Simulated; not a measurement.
KBr in the rock salt structure: three-phonon plus isotope scattering at 300 K, which omits the four-phonon, boundary and defect scattering of a real crystal, from the program (plane waves, PAW) with several functionals, beside measured values. Phonon and k meshes: LDA 6×6×6 / 6×6×6; PBEsol 6×6×6 / 6×6×6; PBE 6×6×6 / 6×6×6. Unless called populations, κ holds the coherence term between modes besides the Boltzmann populations. Scattering mesh 13×13×13. Misses against the measured value stand in brackets.

```json
[
 {"quantity": "lattice thermal conductivity (W/(m K))", "LDA": "4.82 (+42 %)", "PBEsol": "3.03 (-11 %)", "PBE": "2.58 (-24 %)", "measured": "3.40"}
]
```

Static volumes: LDA 32.33, PBEsol 35.12, PBE 37.69 Å³/atom. The lattice thermal conductivity falls with the volume in this order; PBEsol lies closest to the measured value, and PBE is low by 24 %.

These misses hold whatever the vibrational approximation and the meshes add; that part was not separated from the functional's.

Measured values: Cormac Toher, Corey Oses, Jose J. Plata et al., Physical Review Materials (2017), arXiv:1611.05714.

The PAW data sets were generated under PBE and serve the other functionals too.

The program is a first-principles code.
